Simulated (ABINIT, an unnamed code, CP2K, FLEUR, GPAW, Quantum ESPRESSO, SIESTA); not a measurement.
# HfSi2 (Cmcm, 6 atoms in the cell) computed with different codes at matched settings

Self-consistent single point.

```
HfSi2
1.0
    1.84418    -7.37912     0.00000
    1.84418     7.37912     0.00000
    0.00000     0.00000     3.69020
Hf Si
2 4
Direct
  0.89426   0.10574   0.25000
  0.10574   0.89426   0.75000
  0.25021   0.74979   0.25000
  0.74979   0.25021   0.75000
  0.44717   0.55283   0.75000
  0.55283   0.44717   0.25000
```

All programs got the same cell, k-point mesh and kind of occupations (in the unnamed code's words: kpoints.mp_grid.grid = 7 7 7; scf.occupations.method = gaussian; scf.occupations.width = 0.01 Ry); potentials, basis and cutoffs are each program's usual ones.

```csv
code,model,pressure (GPa),largest force (eV/Å),k-points,cutoff
unnamed code,"PBE, default PAW files",-2.52,0.114,64,default
GPAW,"PBE, GPAW PAW datasets PBE (gpaw-data 1.0.1)",-1.83,0.115,64,600 eV
ABINIT,"PBE, norm-conserving pseudopotentials (PseudoDojo nc-sr-05 PBE standard)",-2.27,0.099,64,29 Ha
SIESTA,"GGA PBE, numerical atomic orbitals DZP, PseudoDojo PBE standard norm-conserving potentials (rewritten from UPF to PSML)",-2.42,0.322,172,grid 400 Ry
FLEUR,"PBE, all-electron FLAPW (FLEUR), scalar-relativistic valence",–,0.120,64,Kmax 3.8 1/bohr
Quantum ESPRESSO,"PBE, PseudoDojo standard norm-conserving (PBE) pseudopotentials",-2.26,0.099,64,60 Ry
CP2K,"PBE, GPW, DZVP-MOLOPT-SR-GTH basis, GTH-PBE potentials (GTH_POTENTIALS)",-2.97,0.138,172,grid 500 Ry
```

Size of the force on each atom (eV/Å):

```tsv
code	Hf1	Hf2	Si3	Si4	Si5	Si6
unnamed code	0.076	0.076	0.020	0.020	0.114	0.114
GPAW	0.068	0.068	0.021	0.021	0.115	0.115
ABINIT	0.069	0.069	0.020	0.020	0.099	0.099
SIESTA	0.048	0.048	0.006	0.006	0.322	0.322
FLEUR	0.076	0.076	0.020	0.020	0.120	0.120
Quantum ESPRESSO	0.069	0.069	0.020	0.020	0.099	0.099
CP2K	0.126	0.126	0.023	0.023	0.138	0.138
```

A dash marks a value that a program does not give, or that is left out as unsure.

The spread over the programs that give each value: pressure within 1.14 GPa; largest force within 0.223 eV/Å.

The starting cell comes from a database of computed structures (which also holds hypothetical and non-ambient phases and stackings), without a prior relaxation at this level. Its lattice was rescaled by a random factor within 2.5 % of one. On the unnamed code's run: Spin-orbit coupling is off.

Task: Why do the programs differ, and what cannot be compared?

Result: Differences of this kind can come from the potentials, where these differ, and from what each basis and cutoff leave unconverged. The valence holds different numbers of electrons (unnamed code 68, GPAW 40, ABINIT 40, SIESTA 40, FLEUR 68, Quantum ESPRESSO 40, CP2K 40). The zero of total energies and Fermi levels follows the potentials and each program's conventions, so they are not compared here. SIESTA and CP2K use small atom-centred bases, whose incompleteness enters pressures, forces and empty levels differently from a plane-wave cutoff. FLEUR treats all electrons, but the usual bases taken here (sphere radii, linearisation, local orbitals, empty states) were not tested for convergence, so the values are no reference for the others. The unnamed code's pressure is given at a fixed set of plane waves, as the other plane-wave codes print theirs; with its correction for the finite basis it is -2.49 GPa. The unnamed code's smearing width (0.01 Ry) is practically the same as the 0.136 eV given to ABINIT and GPAW, so it does not explain the differences. The programs reduce the same mesh by symmetry to different extents, which changes the work and not the result.

Left out of this page: Elk (not drawn, or without a comparable value).

Keys are those of the unnamed code.
